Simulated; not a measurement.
Structures of equal composition on the (100) surface of rock-salt TiC: a layer of Ag, one atom over each C; a layer of Ag, one atom over each Ti. The slabs share one bottom face, and each structure is named by its start. These are constructed structures in small cells; real faces may alloy, dewet or reconstruct in larger ones, and not all known structures of the face are among them. Slabs of about 13 Å with all that they carry, Fermi-Dirac smearing of 0.1 eV. Bottom of the slabs: a bare face, its two planes held. Relaxed from the named starts with such symmetry as they have, on meshes of like density; energies extrapolated to zero smearing; no spin-orbit coupling, no U. Spin-polarised runs, if any, are marked in brackets, and their order is one that fits the cell; the others ran without spin.

Host crystal: rock-salt TiC, a metal or without a clear band gap (PBE).

Method: PBE (plane waves to 420 eV, PAW).

**Question.** Put the candidates in order of energy per 1x1 cell, lowest first, for PBE.

**Answer.** a layer of Ag, one atom over each C (0.000 eV), a layer of Ag, one atom over each Ti (0.465 eV)
